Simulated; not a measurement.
**Nb: strain along the normal**

Nb (bcc, Im-3m, 17.139 Å³/atom and stress up to 0.01 GPa in the relaxed cell) under an equal strain ε in the (001) plane with the normal axis free, as in a coherent film. LDA in a plane-wave DFT program (PAW, default set), 420 eV, 28×28×28 Γ-centred mesh, Fermi-Dirac smearing 0.10 eV.

Here s stands for strain and y for normal strain.

```csv
strain (%),normal strain (%)
-1.50,1.58
-1.00,1.05
-0.50,0.53
0.00,0.00
0.50,-0.54
1.00,-1.09
1.50,-1.66
3.00,?
```

**Question.** Fit y against s with a straight line, and predict the withheld value at s = 3.00.

**Answer.** Means: s 0, y -0.019. About the means, the sum of products is -7.5350 and the sum of squares of s is 7.0000; the slope is their ratio. Least squares gives y = -0.019 - 1.0764·s. Residuals (row less fit): -0.016, -0.007, 0.011, 0.019, 0.017, 0.005, -0.026; standard error 0.019 (degrees of freedom: 5). The slope, about -1.1, is the elastic response of the normal axis, −2C12/C11 for this plane. At the withheld row, y = -0.019 - 1.0764 × 3.0 = -3.248%. The calculation gives -3.29%, 0.042% below the prediction (0.9 % of the range of y with the withheld row included). The row lies outside the fitted rows, so this is an extrapolation. From the scatter of the fitted rows alone, a prediction at this place has a standard error of 0.030%, so the miss is 1.4 times that.

A polynomial of degree 2 through the 12 other runs of the series gives -3.34 there, which overshoots the calculated value, so a quadratic term alone doesn't account for the miss; higher-order terms may matter at this strain. In a metal these values are sensitive to mesh and smearing; energies are taken to zero smearing, stresses follow the free energy. The runs aren't spin-polarised. Rows are the converged runs of the series near zero and its far end; series whose fitted rows scatter by over a few per cent of the range, as at a crossing or softening among them, aren't shown in this form, nor equations of state whose B0' disagrees with the runs' pressures. Most that stay on the fit to the last digits aren't either.
